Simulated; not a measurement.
Rutile IrO₂, treated with r²SCAN-D4 (plane waves, PAW).

Run with plane-wave cutoff 560 eV, 12×12×18 k mesh (along the axes of the cell as run), Fermi–Dirac smearing 0.05 eV, no spin polarisation, scalar-relativistic PAW data made under PBE.

Cell (relaxed at this level):

```yaml
crystal:
  lattice:
    - [4.47769, 0.00000, 0.00000]
    - [0.00000, 4.47769, 0.00000]
    - [0.00000, 0.00000, 3.15815]
  atoms:
    - { symbol: Ir, position: [0.00000, 0.00000, 0.00000] }
    - { symbol: Ir, position: [0.50000, 0.50000, 0.50000] }
    - { symbol: O, position: [0.30864, 0.30864, 0.00000] }
    - { symbol: O, position: [0.80864, 0.19136, 0.50000] }
    - { symbol: O, position: [0.19136, 0.80864, 0.50000] }
    - { symbol: O, position: [0.69136, 0.69136, 0.00000] }
```

**Question.** Predict the bulk modulus and pressure derivative B′ of the bulk modulus.

**Answer.** 
- bulk modulus = 296 GPa
- pressure derivative B′ of the bulk modulus = 4.6

The run finds no gap.

Note: the bulk modulus comes from volumes at which shape and atoms were relaxed.

Spin–orbit coupling is not included.

Computed values are for the static lattice.

Cost on a shared machine: roughly 30 core-minutes.
